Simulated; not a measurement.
Results of PBEsol (PAW) for fluorite CoSi2.

Numerical settings: plane-wave cutoff 520 eV, 12×12×12 k mesh, Fermi–Dirac smearing 0.1 eV, perturbation theory, force constants from a 4×4×4 q mesh, no spin polarisation, scalar-relativistic PAW data made under PBE.

Quasi-harmonic lattice constant against temperature at zero pressure (zero-point motion included); the last value is withheld.

| T (K) | lattice constant (Å) |
|---|---|
| 300 | 5.3307 |
| 400 | 5.3356 |
| 500 | 5.3408 |
| 600 | 5.3463 |
| 700 | 5.3520 |
| 800 | ? |

Q: Fit a straight line to the rows shown and predict the value at 800 K, and give the mean linear expansion coefficient over the rows shown.

A: Means: 500 K and 5.34108 Å. Σ(T − T̄)(y − ȳ) = 5.3300 and Σ(T − T̄)² = 100000, so the slope is 5.33e-05 Å/K. Divided by the mean, α = 10.0 × 10⁻⁶/K. At 800 K: 5.34108 + (5.33e-05) × 300 = 5.3571 Å. The run gives 5.3580 Å.

At 300 K the run's own coefficient is 8.6 × 10⁻⁶/K.

Anharmonicity beyond the change of volume is left out, and so is the electrons' share.
